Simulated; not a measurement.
Results of r²SCAN-D4 (PAW) for antifluorite Li2Se.

Settings: plane-wave cutoff 500 eV, 10×10×10 k mesh, gaussian smearing 0.02 eV, scalar-relativistic PAW data made under PBE.

Cell (relaxed at this level):

```cif
data_Li8Se4
_chemical_formula_sum 'Li8 Se4'
_space_group_name_H-M_alt 'Fm-3m'
_space_group_IT_number 225
_space_group_name_Hall '-F 4 2 3'
_cell_length_a 5.96405
_cell_length_b 5.96405
_cell_length_c 5.96405
_cell_angle_alpha 90.000
_cell_angle_beta 90.000
_cell_angle_gamma 90.000
loop_
_atom_site_label
_atom_site_type_symbol
_atom_site_symmetry_multiplicity
_atom_site_Wyckoff_symbol
_atom_site_fract_x
_atom_site_fract_y
_atom_site_fract_z
_atom_site_occupancy
Li1 Li 8 c 0.25000 0.25000 0.25000 1
Se1 Se 4 a 0.00000 0.00000 0.00000 1
```
(The calculation used a cell of 3 atoms; values per cell refer to that cell.)

Task: Predict the band gap.

Result: 
band gap: 3.47 eV (on the SCF k mesh)

Spin–orbit coupling is not included.

Static lattice: no zero-point or thermal effects.

The program is a code for electronic structure.
